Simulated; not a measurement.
## Ir: alloy series

Base system: Ir in the fcc (Cu type) structure (space group Fm-3m, No. 225).

```cif
data_Ir
_chemical_formula_sum 'Ir1'
_space_group_name_H-M_alt 'P 1'
_space_group_IT_number 1
_cell_length_a 2.70856
_cell_length_b 2.70856
_cell_length_c 2.70856
_cell_angle_alpha 60.000
_cell_angle_beta 60.000
_cell_angle_gamma 60.000
loop_
_space_group_symop_operation_xyz
  'x, y, z'
loop_
_atom_site_label
_atom_site_type_symbol
_atom_site_fract_x
_atom_site_fract_y
_atom_site_fract_z
_atom_site_occupancy
Ir1 Ir 0.00000 0.00000 0.00000 1
```

The other end (x = 1) is P in the fcc (Cu type) structure (space group Fm-3m, No. 225): 13.97 Å³/atom, gap zero; this end may not be an ambient phase.

P replaces a fraction x of Ir; each row is one arrangement (x, atoms in the cell, starting space group or random), fully relaxed.

Calculations: unnamed code, PBEsol, PAW, cutoff 420 eV, no spin-orbit coupling.

Candidates:
(a) x(P) = 0.75, 4 atoms, C2/m
(b) x(P) = 0.75, 4 atoms, I4/mmm
(c) x(P) = 0.333, 3 atoms, P-3m1
(d) x(P) = 0.5, 4 atoms, C2/m

Notes on the quantities. mixing energy: energy per atom against the two relaxed ends, fcc Ir and fcc P, in proportion to x (to 0.01 eV only: unlike meshes or grids). Fcc P is not the ambient phase of phosphorus, so a negative value does not show that a compound is stable.

Problem. Order them by mixing energy, lowest first.

Solution. (a) x(P) = 0.75, 4 atoms, C2/m (-0.59 eV/atom), (d) x(P) = 0.5, 4 atoms, C2/m (-0.44 eV/atom), (c) x(P) = 0.333, 3 atoms, P-3m1 (-0.36 eV/atom), (b) x(P) = 0.75, 4 atoms, I4/mmm (-0.18 eV/atom)

These are small ordered cells, not random alloys; other orderings at the same x differ. Relaxations keep the symmetry of their start, so a distortion to a lower symmetry or another phase is not found. Run without spin polarisation: IrP3, Ir2P (odd electron count) and IrP.
